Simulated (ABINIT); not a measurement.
# Converging the plane-wave cutoff: P (Cm, 4 atoms in the cell)

```
P
1.0
    1.64672    -5.21380     0.00000
    1.64672     5.21380     0.00000
    0.00000     0.00000     4.35810
P
4
Direct
  0.10170   0.89830   0.93087
  0.39830   0.60170   0.41940
  0.60170   0.39830   0.58060
  0.89830   0.10170   0.08060
```

Computed with PBE, norm-conserving pseudopotentials (PseudoDojo nc-sr-05 PBE standard) (plane waves; ABINIT).

Base settings: pseudos = [P.upf]; ecut = 22 Ha; occopt = 3; tsmear = 0.05 eV; ngkpt = 3 3 2; nshiftk = 1; shiftk = 0 0 0; potentials = PseudoDojo nc-sr-05 PBE standard; nband = 15; kptopt = 1.

The second cell is the first with its lattice scaled by 0.98.

The mesh stays at the base's, so the ladder's end is converged at best in this setting alone.

Only quantities that move along the ladder and can be compared are tabulated; the gap is left out on so coarse a mesh.

The count of work is k-points × plane waves × bands × iterations; it is no time. Core times come from one kind of shared machine, to one figure; runs under 30 s give none.

The starting cell has typed, rounded lattice constants, without a prior relaxation at this level. Its lattice was rescaled by up to half a per cent. One atom was moved a little off its site on purpose. In the base run, with a pressure of about 4 GPa the cell is away from its equilibrium volume at this level. The mesh is very coarse (it stands for a supercell whose shortest vector is 9 Å): a converged loop gives no converged values here.

Steps (ecut): 7.7 Ha; 8.8 Ha; 9.9 Ha; 11 Ha; 12 Ha; 13 Ha; 15 Ha; 18 Ha; 20 Ha; 22 Ha; 24 Ha; 26 Ha; 30 Ha; 33 Ha; 38 Ha; 44 Ha; 53 Ha.

Problem. What is the coarsest ecut that holds the pressure within 0.1 GPa of the last step, with all finer ones?

Solution. 18 Ha, at 0.18 of the last step's count of work; the step before is off by 0.22 GPa.

Problem. What is the coarsest ecut that holds the energy of the compressed cell less the first within 2 meV/atom of the last step, with all finer ones?

Solution. 15 Ha, at 0.14 of the last step's count of work; the step before is off by 2.4 meV/atom.

Problem. What is the coarsest ecut that holds the free energy within 2 meV/atom of the last step, with all finer ones?

Solution. 18 Ha, at 0.18 of the last step's count of work; the step before is off by 5.4 meV/atom.

```csv
ecut,free energy less the last step's (meV/atom),energy of the compressed cell less the first (meV/atom),pressure (GPa),largest difference of a force vector from the last step's (eV/Å),count of work / last,core time / last (rough)
7.7 Ha,483.86,47.84,-7.47,0.062,0.052,–
8.8 Ha,270.02,46.50,-3.61,0.031,0.062,–
9.9 Ha,148.20,43.34,-0.86,0.014,0.074,–
11 Ha,77.89,46.07,1.02,0.030,0.086,–
12 Ha,42.06,46.99,2.12,0.039,0.099,–
13 Ha,21.68,46.64,2.79,0.032,0.11,–
15 Ha,5.36,44.91,3.43,0.009,0.14,–
18 Ha,1.23,44.41,3.61,0.002,0.18,–
20 Ha,0.63,44.35,3.63,0.001,0.23,–
22 Ha,0.47,44.32,3.64,0.000,0.24,–
24 Ha,0.43,44.32,3.65,0.000,0.31,–
26 Ha,0.41,44.32,3.65,0.000,0.35,–
30 Ha,0.33,44.31,3.64,0.000,0.43,–
33 Ha,0.28,44.31,3.64,0.000,0.49,0.6
38 Ha,0.24,44.31,3.65,0.000,0.61,0.7
44 Ha,0.16,44.30,3.64,0.000,0.76,0.6
53 Ha,0.00,44.29,3.64,0.000,1.0,1
```

The energy difference between the two cells stays within 1 meV/atom of the last step's from 15 Ha on, the total only from 20 Ha on: much of the error is common to both cells and cancels.

Two neighbours can agree and both be off: 12 Ha and 13 Ha differ by 0.35 meV/atom in the energy of the compressed cell less the first, yet lie about 2.4 meV/atom from the last step.

At the lowest cutoff the pressure lies 11.1 GPa under the last step's, the usual sign of Pulay stress in an incomplete plane-wave basis.
